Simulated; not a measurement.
Input and output of a self-consistent single point for MoS2 (P6_3/mmc, 6 atoms in the cell) (unnamed code).

Method: HSE06, default PAW files made with PBE (plane waves; the unnamed code).

```yaml
crystal:
  lattice:
    - [3.19626, 0.00000, 0.00000]
    - [-1.59813, 2.76804, 0.00000]
    - [0.00000, 0.00000, 13.22320]
  atoms:
    - { symbol: Mo, position: [0.00000, 0.00000, 0.25000] }
    - { symbol: Mo, position: [0.00000, 0.00000, 0.75000] }
    - { symbol: S, position: [0.33333, 0.66667, 0.36774] }
    - { symbol: S, position: [0.66667, 0.33333, 0.63226] }
    - { symbol: S, position: [0.66667, 0.33333, 0.86774] }
    - { symbol: S, position: [0.33333, 0.66667, 0.13226] }
```

Reference input (self-consistent single point, DFT, HSE06, plane waves, default PAW files made with PBE): basis.ecutwfc = 420 eV; kpoints.mp_grid.grid = 6 6 1; hamiltonian.xc = hse06; hamiltonian.pseudopotentials = {kind: paw} (the program's default PAW files); scf.occupations.method = fixed. This run's input differs from it in these lines:

```diff
@@ -21,2 +21,3 @@
   occupations: { method: fixed }
+  exx: { singularity: gygi_baldereschi }
 output:
```

The program printed (abridged):

```
   [... inner SCF lines left out ...]
SCF 1 stopped early in 5 iterations: F = -13525.596247 eV  dr2 = 2.06e-5
Functional: x = pbe(κ = 0.804, μ = 0.2195149727645171) + 0.25 (exact − pbe) at short range (hse, ω = 0.20786987370883472 Å⁻¹), c = pbe(β = 0.06672455060314922); HSE06 as pw.x's `hse` composes it (authors' and Libxc's form: `xc: wpbeh`)
Exchange kernel: α = 0.2500, screened, ω = 0.2079 Å⁻¹, Gygi–Baldereschi correction, v(0) = 1045.8795 eV·Å³, q-mesh 6×6×1, nearest image of the exchange supercell L = 13.22 Å, pair-density grid 15×15×60, without the augmentation charges, whose [...]
SCF 2 stopped early in 7 iterations: F = -13531.583413 eV  dr2 = 2.88e-6
hybrid outer 1: dexx = +2.103e-2 eV, tail = 2.92e-5 eV
Exchange kernel: α = 0.2500, screened, ω = 0.2079 Å⁻¹, Gygi–Baldereschi correction, v(0) = 1045.8795 eV·Å³, q-mesh 6×6×1, nearest image of the exchange supercell L = 13.22 Å, pair-density grid 15×15×60, without the augmentation charges, whose [...]
SCF 3 converged in 7 iterations: F = -13531.583442 eV  dr2 = 2.06e-9
hybrid outer 2: dexx = +4.468e-6 eV, tail = 2.54e-8 eV, Δε = 2.52e-3 eV (about 6.67e-5 eV left of the loop's levels), ΔF = 1.17e-3 eV/Å (tail 3.52e-4)
hybrid SCF converged: 2 outer / 14 inner (+5 warm-up), last move |dexx| = 4.47e-6 eV, tail = 2.54e-8 eV
Stability not checked (fock_operator)
Free energy (F): -13531.583442 eV
Frozen-core exchange: fock
Internal energy: -13531.583442 eV  (E = F + TS)
E sigma→0 (E₀):  -13531.583442 eV
Fermi energy:    8.977180 eV
--- Forces (eV/Å), atoms counted from 1 ---
  atom   1  Mo     0.00000000     0.00000000     0.00000000
  atom   2  Mo    -0.00000000    -0.00000000     0.00000000
  atom   3  S     -0.00000000    -0.00000000    -0.51243606
  atom   4  S      0.00000000     0.00000000     0.51243606
  atom   5  S      0.00000000     0.00000000    -0.51243606
  atom   6  S     -0.00000000    -0.00000000     0.51243606
--- Stress (GPa, compression-positive) ---
       -5.057589       0.000000       0.000000
        0.000000      -5.057589       0.000000
        0.000000       0.000000      -3.491422
  P = ⅓ Tr σ = -4.5355 GPa (-45.355 kbar)
  The stress holds the Pulay correction. Without it, at fixed plane waves, as pw.x and ABINIT print it: P = -4.5532 GPa
```

The run converged, with 19 iterations in all over 3 SCF loops. Against the reference run the pressure moves little (-4.53 to -4.54 GPa), the largest force hardly changes (0.513 to 0.512 eV/Å) and the gap on the mesh stays at 1.576 eV.

The starting cell comes from a database of computed structures (which also holds hypothetical and non-ambient phases and stackings), without a prior relaxation at this level. Its lattice was rescaled by a random factor within 2.5 % of one. With a pressure of about -5 GPa the cell is away from its equilibrium volume at this level. The unnamed code's pressure includes its estimate of the finite-basis (Pulay) stress.

Cost on one core of a shared machine: roughly 30 s.

Keys are those of the unnamed code.
